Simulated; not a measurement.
The reference is FeS2 (space group Pnnm, No. 58; non-magnetic).

```xyz
6
Lattice="4.4309 0.0000 0.0000 0.0000 5.4005 0.0000 0.0000 0.0000 3.3793" Properties=species:S:1:pos:R:3 pbc="T T T"
Fe     0.0000     0.0000     0.0000
Fe     2.2154     2.7003     1.6896
S      0.8904     2.0405     0.0000
S      3.1059     0.6598     1.6896
S      1.3250     4.7408     1.6896
S      3.5405     3.3601     0.0000
```

Calculations: unnamed code, r2SCAN, PAW, cutoff 500 eV, no spin-orbit coupling.

Before the change:

```
Item                   Result
-------------------  --------
Smallest direct gap   1.66 eV
Pressure             0.00 GPa
```

Perturbation: an isotropic linear strain of +0.74 %; the atoms relax in the strained cell.

Predict the new energy relative to the base.

The energy rises by 3.1 meV/atom.

What does the calculation give for the mean gap deformation potential ΔEg/Δln V after the change?

The mean gap deformation potential ΔEg/Δln V comes out as -1.7 eV.

What happens to the smallest direct gap?

The smallest direct gap decreases by 0.035 eV to 1.62 eV.

Estimate the effect on the pressure.

The pressure (mean of the normal stresses, compression positive) goes from zero to -3.26 GPa.

No phonon test of stability was made. Starting moments died away, wholly or in part, for the base; another magnetic solution may exist. The final runs are not spin-polarised.
